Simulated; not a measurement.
SiC (wurtzite, 2H), pyramidal I {10-11} plane, cut in the gap of 1.08 Å between C and Si layers, slip along 1/3<11-20>. One fault in a tilted periodic cell of 24 layers (14.209 Å high, held); atoms relax along the normal alone, which with the held height raises the peaks somewhat. Slip vector 3.092 Å long. k-points: Γ-centred 9×5×2 mesh; occupations: Fermi-Dirac, 0.050 eV; spin polarisation not allowed. Scalar-relativistic, no spin-orbit coupling.

Problem. Give the shape of the fault-energy line (peak, inner minima, steepest slope) at the level the program with PBE.

Solution. 
* **highest fault energy on the line**: 4070 mJ/m² at 0.50 of the slip
* **inner minima (faults that can rest on this line)**: none on the points computed
* **steepest rise (ideal shear stress of rigid slip, from neighbouring points)**: 39 GPa
* **pressure of the held cell at the peak**: 5.28 GPa
(fraction of slip, γ (mJ/m²)): (0.000, 0); (0.083, 496); (0.167, 1500); (0.250, 2492); (0.333, 3321); (0.417, 3871); (0.500, 4075); (0.583, 3871); (0.667, 3322); (0.750, 2492); (0.833, 1500); (0.917, 496)
